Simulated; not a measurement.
# A computed series for TiC: response to strain

Start from TiC in the rock salt structure (space group Fm-3m, No. 225; relaxed with 0.1 eV smearing).

```xyz
2
Lattice="0.0000 2.1305 2.1305 2.1305 0.0000 2.1305 2.1305 2.1305 0.0000" Properties=species:S:1:pos:R:3 pbc="T T T"
Ti     0.0000     0.0000     0.0000
C      2.1305     2.1305     2.1305
```

Cartesian axes are those of the cell as printed.

Strains are applied to the cell and any free atomic positions relax; under biaxial strain the out-of-plane vector relaxes too.

Level of theory: LDA, no spin-orbit coupling.

Candidates:
(a) biaxial strain −1.00 %, plane normal [001], relaxed out of plane
(b) biaxial strain −0.50 %, plane normal [001], relaxed out of plane
(c) biaxial strain +3.00 %, plane normal [001], relaxed out of plane
(d) biaxial strain +2.00 %, plane normal [001], relaxed out of plane
(e) biaxial strain −2.00 %, plane normal [001], relaxed out of plane

Order them by out-of-plane strain, lowest first.

(c) biaxial strain +3.00 %, plane normal [001], relaxed out of plane (-1.23 %), (d) biaxial strain +2.00 %, plane normal [001], relaxed out of plane (-0.84 %), (b) biaxial strain −0.50 %, plane normal [001], relaxed out of plane (+0.22 %), (a) biaxial strain −1.00 %, plane normal [001], relaxed out of plane (+0.45 %), (e) biaxial strain −2.00 %, plane normal [001], relaxed out of plane (+0.91 %)

Whether these cells are dynamically stable was not tested. All final runs are without spin polarisation.
